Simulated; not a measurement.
Consider a 28-atom supercell of C in the graphite type structure (space group P6_3/mmc, No. 194; a = 2.458 Å, c = 6.563 Å; layered, stacked along the Cartesian z axis) at its relaxed geometry.

All numbers come from PBEsol-D3(BJ), PAW, 420 eV (no spin-orbit coupling).

One neutral defect a cell, atoms relaxed at fixed cell, without spin polarisation (a vacancy in graphite can carry a moment, which is left out here).

One change was made to it. Results:

```json
[
 {"quantity": "largest displacement of a host atom from its site in the perfect cell", "base": "–", "after": "1.53 Å"},
 {"quantity": "pressure", "base": "0.0 GPa", "after": "7.1 GPa"}
]
```

### Question
Which change produced these results?
A) S on a C site
B) C interstitial (started 1.75 Å from the nearest host atom)
C) C vacancy

### Answer
A, S on a C site. The large displacement is mostly a sliding of whole carbon layers past each other, which cost little energy to shift, and not a local relaxation around the S atom. For comparison, the largest displacement of a host atom from its site in the perfect cell in the other runs: C vacancy gives 0.24 Å; C interstitial (started 1.75 Å from the nearest host atom) gives 0.54 Å.

In so small a cell the defect repeats every few ångströms: this is an ordered compound, not a dilute defect.
